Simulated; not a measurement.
Starting structure for Cl on the 1x1 (0001) surface of hexagonal WC (cut with top plane W), one in a 2x2 cell, started at the site 'over C at depth 1.4 Å'.

```
CELL_PARAMETERS angstrom
      5.84411     0.00000     0.00000
     -2.92206     5.06115     0.00000
      0.00000     0.00000    28.00000
ATOMIC_POSITIONS crystal
  W  0.00000 0.00000 0.34912
  W  0.00000 0.50000 0.34912
  W  0.50000 0.00000 0.34912
  W  0.50000 0.50000 0.34912
  C  0.33333 0.16667 0.39763
  C  0.33333 0.66667 0.39763
  C  0.83333 0.16667 0.39763
  C  0.83333 0.66667 0.39763
  W  0.00000 0.00000 0.44911
  W  0.00000 0.50000 0.44911
  W  0.50000 0.00000 0.44911
  W  0.50000 0.50000 0.44911
  C  0.33333 0.16667 0.50000
  C  0.33333 0.66667 0.50000
  C  0.83333 0.16667 0.50000
  C  0.83333 0.66667 0.50000
  W  0.00000 0.00000 0.55089
  W  0.00000 0.50000 0.55089
  W  0.50000 0.00000 0.55089
  W  0.50000 0.50000 0.55089
  C  0.33333 0.16667 0.60237
  C  0.33333 0.66667 0.60237
  C  0.83333 0.16667 0.60237
  C  0.83333 0.66667 0.60237
  W  0.00000 0.00000 0.65088
  W  0.00000 0.50000 0.65088
  W  0.50000 0.00000 0.65088
  W  0.50000 0.50000 0.65088
  Cl 0.33333 0.16667 0.72660
```

Calculation: PBE (plane waves to 420 eV, PAW).

Slab: 29 atoms, 8.4 Å thick at the start under the adsorbate (thin: gaps and levels are the slab's own); k 6x6x1, smearing 0.1 eV, dipole-corrected; 12 atoms held, the rest relaxed; held to the start's symmetry, so lower structures may exist; no spin, no spin-orbit, no U, no dispersion correction. Held atoms (counted from 1): 1, 2, 3, 4, 5, 6, 7, 8, 9, 10, 11, 12.

**Question.** Which atoms move most when this structure relaxes, how far, and what energy is gained?

**Answer.** the energy falls by 0.38 eV. At the end it is bonded to 3 W. In PBE it is, or lies within 0.03 eV of, the lowest of the starts that converged. Moves over a fifth of the largest (Å, atoms counted from 1):

```
atom    Δx    Δy     Δz
----  ----  ----  -----
Cl29  0.00  0.00  -0.32
```

Path of the relaxation:

```
step  E − E_final (eV)  largest force component (eV/Å)
----  ----------------  ------------------------------
1                0.376                           1.497
2                0.066                           0.813
3                0.037                           0.669
4                0.008                           0.270
5                0.000                           0.045
6                0.000                           0.010
```
